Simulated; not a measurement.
Adsorption energy and surface dipole of H on the 1x1 (110) surface of zinc-blende GaP (cut with top plane Ga + P), one in a 2x1 cell, started at the site 'hollow P', worked from the runs' numbers; total energies count from the potentials' own zero.

Host crystal: zinc-blende GaP, with a band gap (PBE, scalar-relativistic without spin-orbit coupling).

Method: RPBE, at the PBE geometry (plane waves to 420 eV, PAW).

Slab: 21 atoms, 8.2 Å thick at the start under the adsorbate (thin: gaps and levels are the slab's own); k 3x4x1, smearing 0.01 eV, dipole-corrected; single point; on the structure that PBE left under its start's symmetry; spin-polarised, ending with about 0.8 μB a cell, a value that depends on the mesh; orders that need a larger cell were not tried, no spin-orbit, no U, no dispersion correction. The slab shows no gap over 0.04 eV on its mesh. The program's check for a lower electronic state was not made. At the end it is bonded to P. In PBE it is, or lies within 0.03 eV of, the lowest of the starts that converged; the order may differ at this level.

```json
[
 {"quantity": "slab with the adsorbate", "value": "-45495.898 eV"},
 {"quantity": "clean slab, same cell and mesh", "value": "-45480.572 eV"},
 {"quantity": "reference, ½ H2(g)", "value": "-16.036 eV"},
 {"quantity": "area of the cell", "value": "42.89 Å²"},
 {"quantity": "change of the step from the bottom to the top vacuum level", "value": "-0.642 eV"}
]
```

### Question
What is the adsorption energy against this reference?

### Answer
E(slab + adsorbate) − E(slab) − E(reference) = 0.71 eV, so in this state the adsorbate is less stable than in the reference, at a coverage of 2.33 a nm².

### Question
What dipole does adsorption add to the slab along the outward normal (Helmholtz relation, ε₀ = 0.005526 e/(V·Å))?

### Answer
p = −ε₀·A·ΔV = 0.152 e·Å = 0.73 D; its positive end points to the vacuum, which lowers the vacuum level.
